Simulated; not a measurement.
Take SnO₂ (space group P4_2/nmc, No. 137; a = 3.558 Å, c = 5.403 Å; a hypothetical phase, not in the database extracts checked) as the base. Axes: x, y, z lie along a, b, c of the conventional cell.

The change: tensile biaxial strain of 3.20 % in the plane normal to [001], as in epitaxy on a mismatched substrate; the out-of-plane cell vector and the atoms relax.

Levels (PAW): PBEsol (420 eV, no spin-orbit coupling); r2SCAN (500 eV, no spin-orbit coupling); HSE06 (420 eV, no spin-orbit coupling).

At the geometry relaxed with PBEsol, these levels gave the following band gaps, in shuffled order: (a) 0.53 eV, (b) 1.07 eV, (c) 1.91 eV.

**Question.** Match each gap to its level.

**Answer.** (a) PBEsol; (b) r2SCAN; (c) HSE06.

Single points use the geometry relaxed with PBEsol. The hybrid gap comes from the SCF mesh plus the semilocal run's edge points and a few special points and is an upper bound. Stability against distortions was not tested. No dispersion term is included in the PBEsol runs.
